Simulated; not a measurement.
**Effect of uniaxial strain ε_zz = −0.50 % on ZnCu**

The reference is ZnCu in the CsCl type structure (space group Pm-3m, No. 221; a = 2.908 Å; relaxed with 0.1 eV smearing). Axes: x, y, z lie along the cube axes.

Now apply this change: the cell is compressed by 0.50 % along z with no lateral relaxation; the atoms relax in the strained cell.

The values are results of PBEsol/PAW, spin-orbit coupling left out, not measurements. Settings: 20×20×20 k-points, 0.1 eV Fermi–Dirac smearing.

| quantity | base | changed | shift |
|---|---|---|---|
| volume per atom | 12.30 Å³ | 12.24 Å³ | -0.06 Å³ |
| space group | Pm-3m (No. 221) | P4/mmm (No. 123) | – |
| shortest interatomic distance | 2.519 Å | 2.515 Å | -0.004 Å |
| energy relative to the base (free energy F) | 0 meV/atom | +0.1 meV/atom | +0.1 meV/atom |
| band gap | zero | zero | – |
| stress (xx, yy, zz, yz, xz, xy; compression positive) | – | (0.7, 0.7, 0.7, 0.0, 0.0, 0.0) GPa | – |

Stability against distortions was not tested. All final runs are without spin polarisation.
